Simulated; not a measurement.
Start of a relaxation of rock salt KF, (001) cell, strained to BaO (held in plane at the lattice of BaO):

```xyz
4
Lattice="3.9412 0.0000 0.0000 0.0000 3.9412 0.0000 0.0000 0.0000 5.2528" Properties=species:S:1:pos:R:3 pbc="T T T"
K      0.0000     0.0000     0.0000
F      1.9706     1.9706     0.0000
K      1.9706     1.9706     2.6264
F      0.0000     0.0000     2.6264
```

The numbers are results of PBE (plane waves to 420 eV, PAW), not measurements. Scalar-relativistic, without spin–orbit coupling. Its k-point mesh 8×8×6, Fermi–Dirac width 0.01 eV.

Held fixed: cell quantities a, b, angles; free forces relaxed under 0.01 eV/Å.

Problem. What does it relax into, and how much energy is released?

Solution. The energy falls by 0.006 eV, and the end has space group I4/mmm, which the start had and the run cannot lower.

```xyz
4
Lattice="3.9412 0.0000 0.0000 0.0000 3.9412 0.0000 0.0000 0.0000 5.3502" Properties=species:S:1:pos:R:3 pbc="T T T"
K      0.0000     0.0000     0.0000
F      1.9706     1.9706     0.0000
K      1.9706     1.9706     2.6751
F      0.0000     0.0000     2.6751
```
